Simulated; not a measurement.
Band offset of CsPbCl3/CsPbBr3 (001) on CsPbBr3 by the potential line-up, from a (001) superlattice of 4 unit cells of CsPbCl3 and 4 of CsPbBr3 (both in the cubic perovskite type), in-plane lattice that of CsPbBr3 strained by +3 %; the cell holds Cs8Cl12Pb8Br12 (CsPbCl3 and CsPbBr3 held in this type, which need not be the stable form; untilted, as the cell's symmetry holds it, where a distortion can lie lower). Offsets are the edge of CsPbBr3 less that of CsPbCl3.

Levels used, each named beside its values: PBE (plane waves to 420 eV, PAW); HSE06 (plane waves to 420 eV, PAW). Geometries and values that name no level are of the first. Scalar-relativistic, without spin–orbit coupling; it would strongly lower the conduction edges, which are of lead's 6p states. Much of that shift cancels between the two sides, but what is left can matter for a conduction offset. Its k-point mesh 4×4×1, Fermi–Dirac width 0.01 eV. HSE06 ran on meshes of its own (3×3×4); its edges and gaps are taken over the mesh and over extra points off it, mostly where PBE has its edges.

```
quantity (eV)                                        CsPbCl3  CsPbBr3
---------------------------------------------------  -------  -------
valence edge over the bulk's mean potential (HSE06)   -1.486   -0.314
conduction edge over the same (HSE06)                  1.612    2.164
```

In the superlattice the mean electrostatic potential energy in CsPbBr3 lies -0.659 eV against that in CsPbCl3 (PBE).

**Question.** Work out the offsets and the type of alignment.

**Answer.** Valence: -0.314 − (-1.486) + (-0.659) = +0.51 eV. Conduction: 2.164 − (1.612) + (-0.659) = -0.11 eV. The junction is type I (straddling) at this level; the conduction offset is small enough that spin–orbit coupling could change the type.
